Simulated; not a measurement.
## Pressure series in Pb

Take Pb in the fcc (Cu type) structure (space group Fm-3m, No. 225; a = 4.931 Å) as the base.

Cell and atoms are relaxed at each pressure.

The values are results of DFT with PBEsol, PAW potentials and a 420 eV plane-wave cutoff, without spin-orbit coupling, not measurements.

Notes on the quantities. enthalpy: H = E + PV relative to the base's energy.

```json
[
 {"change": "base", "density": "11.48 g/cm³", "shortest interatomic distance": "3.487 Å", "enthalpy": "–"},
 {"change": "pressure −2 GPa", "density": "10.97 g/cm³", "shortest interatomic distance": "3.540 Å", "enthalpy": "-0.38 eV/atom"},
 {"change": "pressure −1 GPa", "density": "11.23 g/cm³", "shortest interatomic distance": "3.512 Å", "enthalpy": "-0.19 eV/atom"},
 {"change": "pressure 0.9 GPa", "density": "11.68 g/cm³", "shortest interatomic distance": "3.467 Å", "enthalpy": "+0.17 eV/atom"},
 {"change": "pressure 2.1 GPa", "density": "11.93 g/cm³", "shortest interatomic distance": "3.442 Å", "enthalpy": "+0.39 eV/atom"},
 {"change": "pressure 4.5 GPa", "density": "12.39 g/cm³", "shortest interatomic distance": "3.399 Å", "enthalpy": "+0.81 eV/atom"},
 {"change": "pressure 9 GPa", "density": "13.12 g/cm³", "shortest interatomic distance": "3.335 Å", "enthalpy": "+1.57 eV/atom"},
 {"change": "pressure 15 GPa", "density": "13.93 g/cm³", "shortest interatomic distance": "3.269 Å", "enthalpy": "+2.52 eV/atom"},
 {"change": "pressure 22.5 GPa", "density": "14.77 g/cm³", "shortest interatomic distance": "3.205 Å", "enthalpy": "+3.64 eV/atom"},
 {"change": "pressure 30 GPa", "density": "15.50 g/cm³", "shortest interatomic distance": "3.155 Å", "enthalpy": "+4.70 eV/atom"}
]
```

Load acts through the strain it causes; cell and atoms are relaxed under it. Stability against distortions was not tested. Measured, Pb leaves this structure (for hcp) near 14 GPa (room temperature; as listed in arXiv:1906.07825).
